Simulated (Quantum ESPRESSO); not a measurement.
Input and output of a relaxation of the atoms for CsPbBr₃ (P4mm, 5 atoms in the cell) (Quantum ESPRESSO).

Level of theory: LDA (PW92), PseudoDojo standard norm-conserving (LDA) pseudopotentials (plane waves; Quantum ESPRESSO).

Input:

```fortran
&control
 calculation = 'relax',
 prefix = 'run',
 outdir = './work',
 pseudo_dir = './',
 forc_conv_thr = 3.9e-05,
/
&system
 ibrav = 0,
 celldm(1) = 11.0372288898,
 nat = 5,
 ntyp = 3,
 ecutwfc = 60,
 occupations = 'smearing',
 smearing = 'fermi-dirac',
 degauss = 0.000734986,
/
&electrons
 conv_thr = 1.0d-10,
 mixing_beta = 0.7,
/
&ions
/
ATOMIC_SPECIES
Cs   132.9055  Cs.upf
Pb   207.2000  Pb.upf
Br    79.9040  Br.upf
ATOMIC_POSITIONS angstrom
Cs    0.0000000000    0.0000000000    0.1499995733
Pb    2.9203250000    2.9203250000    2.9203250000
Br    2.9203250000    0.0000000000    2.9203250000
Br    0.0000000000    2.9203250000    2.9203250000
Br    2.9203250000    2.9203250000    0.0000000000
K_POINTS automatic
2 2 2  0 0 0
CELL_PARAMETERS alat
   1.0000000000     0.0000000000     0.0000000000
   0.0000000000     1.0000000000     0.0000000000
   0.0000000000     0.0000000000     1.0000000000
```

Log, with long lists cut:

```
     Self-consistent Calculation

     iteration #  1     ecut=    60.00 Ry     beta= 0.70

     Threshold (ethr) on eigenvalues was too large:
     Diagonalizing with lowered threshold

     total energy              =    -282.44309364 Ry
     estimated scf accuracy    <       0.13934231 Ry

     iteration #  2     ecut=    60.00 Ry     beta= 0.70

     total energy              =    -282.48555929 Ry
     estimated scf accuracy    <       0.03709585 Ry

     iteration #  3     ecut=    60.00 Ry     beta= 0.70

     total energy              =    -282.49303329 Ry
     estimated scf accuracy    <       0.00038484 Ry

   [... 5 blocks of this kind left out ...]

     iteration #  9     ecut=    60.00 Ry     beta= 0.70

     total energy              =    -282.49317559 Ry
     estimated scf accuracy    <          1.1E-10 Ry

     iteration # 10     ecut=    60.00 Ry     beta= 0.70
     End of self-consistent calculation

     the Fermi energy is     4.0139 ev

!    total energy              =    -282.49317559 Ry
     estimated scf accuracy    <          6.8E-11 Ry
     smearing contrib. (-TS)   =      -0.00000000 Ry
     internal energy E=F+TS    =    -282.49317559 Ry

     convergence has been achieved in  10 iterations

   [... lines left out ...]
     Total force =     0.002134     Total SCF correction =     0.000026
   [... lines left out ...]
     the Fermi energy is     3.8945 ev
!    total energy              =    -282.49960378 Ry
     Total force =     0.020197     Total SCF correction =     0.000003
   [... lines left out ...]

     number of scf cycles    =  50
     number of bfgs steps    =  49

     energy             old  =    -282.4989724315 Ry
     energy             new  =    -282.4996037800 Ry

     CASE: energy            _new < energy            _old

     WARNING: bfgs curvature condition failed, Theta= 0.465
     new trust radius        =       0.0267824854 bohr

     The maximum number of steps has been reached.

     End of BFGS Geometry Optimization

ATOMIC_POSITIONS (angstrom)
Cs               0.0000000000        0.0000000000        0.1963463929
Pb               2.9203250000        2.9203250000        3.0765940563
Br               2.9203250000        0.0000000000        2.7710419148
Br               0.0000000000        2.9203250000        2.7710419148
Br               2.9203250000        2.9203250000        0.0959502944

     NEW-OLD atomic charge density approx. for the potential

   JOB DONE.
```

The relaxation ended unconverged at the limit of 50 SCF cycles, with the energy still falling.  The full log also holds: “WARNING: bfgs curvature condition failed, Theta= 0.759”. The full log also holds: “WARNING: bfgs curvature condition failed, Theta= 0.671”.

The starting cell has typed, rounded lattice constants, without a prior relaxation at this level. Its lattice was rescaled by up to half a per cent. For this run, on top of that: one atom (Cs) moved by 0.15 angstrom, which lowers the symmetry from cubic Pm-3m to P4mm. The cell is held fixed at the five-atom cubic perovskite's, which can't hold the octahedral tilts of the orthorhombic phase that is stable at room temperature. The 2×2×2 k-mesh is coarse for so small a cell and wasn't tested for convergence, so the polar shift of Pb against Br and the energy it gains may owe much to the mesh and don't show that the real crystal is polar.

Cost on one core of a shared machine: roughly 20 min.
